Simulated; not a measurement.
Consider the energy of the reaction as written. Reaction: 2 cell B → cell A. Negative: the products are lower in energy.

Cell A: a periodic stack of composition Ga10Si14P8, 3.32 g/cm³, strained in plane, with a, b and their angle held at those of Si (diamond, Fd-3m); spin state with PBE: run without spin, k-point mesh 5×9×2.
```
CELL_PARAMETERS angstrom
      7.73573     0.00000     0.00000
      0.00000     3.86787     0.00000
      0.00000     0.00000    22.39484
ATOMIC_POSITIONS crystal
  Ga 0.00000 0.00000 0.99433
  Ga 0.24377 0.00000 0.06440
  P  0.25539 0.50000 0.12645
  Ga 0.00000 0.50000 0.18768
  P  0.00000 0.00000 0.25098
  Ga 0.25343 0.00000 0.31242
  P  0.25417 0.50000 0.37478
  Ga 0.00000 0.50000 0.43305
  Ga 0.00000 0.00000 0.50648
  Si 0.25622 0.00000 0.56662
  Si 0.25738 0.50000 0.62762
  Si 0.00000 0.50000 0.68689
  Si 0.00000 0.00000 0.74957
  Si 0.25351 0.00000 0.81082
  Si 0.24990 0.50000 0.87214
  Si 0.00000 0.50000 0.93062
  P  0.50000 0.00000 0.99754
  Ga 0.75623 0.00000 0.06440
  P  0.74461 0.50000 0.12645
  Ga 0.50000 0.50000 0.18978
  P  0.50000 0.00000 0.25032
  Ga 0.74657 0.00000 0.31242
  P  0.74583 0.50000 0.37478
  Ga 0.50000 0.50000 0.44004
  P  0.50000 0.00000 0.50630
  Si 0.74378 0.00000 0.56662
  Si 0.74262 0.50000 0.62762
  Si 0.50000 0.50000 0.69035
  Si 0.50000 0.00000 0.74974
  Si 0.74649 0.00000 0.81082
  Si 0.75010 0.50000 0.87214
  Si 0.50000 0.50000 0.93550
```

Cell B: a periodic stack of composition Ga5Si7P4, 3.32 g/cm³, strained in plane, with a, b and their angle held at those of Si (diamond, Fd-3m); spin state with PBE: run without spin, k-point mesh 12×12×2.
```yaml
crystal:
  lattice:
    - [3.86787, 0.00000, 0.00000]
    - [0.00000, 3.86787, 0.00000]
    - [0.00000, 0.00000, 22.39604]
  atoms:
    - { symbol: Ga, position: [0.00000, 0.00000, 0.00243] }
    - { symbol: P, position: [0.50000, 0.00000, 0.06427] }
    - { symbol: Ga, position: [0.50000, 0.50000, 0.12664] }
    - { symbol: P, position: [0.00000, 0.50000, 0.18847] }
    - { symbol: Ga, position: [0.00000, 0.00000, 0.25030] }
    - { symbol: P, position: [0.50000, 0.00000, 0.31214] }
    - { symbol: Ga, position: [0.50000, 0.50000, 0.37396] }
    - { symbol: P, position: [0.00000, 0.50000, 0.43633] }
    - { symbol: Ga, position: [0.00000, 0.00000, 0.49818] }
    - { symbol: Si, position: [0.50000, 0.00000, 0.56715] }
    - { symbol: Si, position: [0.50000, 0.50000, 0.62739] }
    - { symbol: Si, position: [0.00000, 0.50000, 0.68929] }
    - { symbol: Si, position: [0.00000, 0.00000, 0.75030] }
    - { symbol: Si, position: [0.50000, 0.00000, 0.81132] }
    - { symbol: Si, position: [0.50000, 0.50000, 0.87322] }
    - { symbol: Si, position: [0.00000, 0.50000, 0.93345] }
```

Plane-wave PAW calculations with the program, its default PAW set, cutoff 420 eV, 500 eV for r2SCAN. The structures are at rest with PBE, within the held lattices; other levels are single points on them. Neutral cells; Fermi-Dirac smearing of at most 0.10 eV in the solids, energies taken to zero width. The lattices are those relaxed with PBE or held as stated, so at other levels the solids can be strained, which adds to the spread. Larger cells are relaxed from a start prepared with the learned potential CHGNet, on a coarser mesh till forces fall under 0.03 eV/Å, which some starts already meet. A dispersion term (D3(BJ), or D4 for r2SCAN) was computed beside these levels and is taken off wherever the name lacks it. No zero-point or thermal terms. The structures are the rest points that the relaxations reached, not proven lowest. No correction for cell size. The cells' k-point meshes differ in density, so the last digit is unsettled. Cell A has symmetry Pmm2 and got no random move, so less symmetric positions, which may lie lower, weren't tried. Cell B has symmetry P-4m2 and got no random move, so less symmetric positions, which may lie lower, weren't tried.

**Question.** Give the value at the level PBE.

**Answer.** 0.88 eV, for 2 cell B → cell A.

**Question.** What do the other levels give, and how wide is the spread?

**Answer.** 
```tsv
Method	value (eV)	less PBE
r2SCAN	1.01	0.13
```

The levels span 0.13 eV, from PBE (0.88) to r2SCAN (1.01).
